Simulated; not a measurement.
The reference is Ir in the fcc (Cu type) structure (space group Fm-3m, No. 225; a = 3.8716 Å; relaxed with 0.1 eV smearing). Axes: x, y, z lie along the cube axes.

Method: PBE, PAW, cutoff 420 eV, without spin-orbit coupling.

Strains are applied to the cell and any free atomic positions relax; under biaxial strain the out-of-plane vector relaxes too.

One change was made to it. Results:

The pressure (mean of the normal stresses, compression positive) goes from zero to -2.1 GPa; the energy goes up by 1.2 meV/atom; the shortest interatomic distance is still 2.738 Å.

Question: Which of these changes matches the shifts?
A) biaxial strain +1.67 %, plane normal [111], relaxed out of plane
B) biaxial strain +0.42 %, plane normal [111], relaxed out of plane
C) biaxial strain −1.25 %, plane normal [111], relaxed out of plane

Answer: B, biaxial strain +0.42 %, plane normal [111], relaxed out of plane. For comparison, the energy relative to the base in the other runs: biaxial strain −1.25 %, plane normal [111], relaxed out of plane gives +12 meV/atom; biaxial strain +1.67 %, plane normal [111], relaxed out of plane gives +18 meV/atom.

Whether these cells are dynamically stable was not tested. The final runs are not spin-polarised.
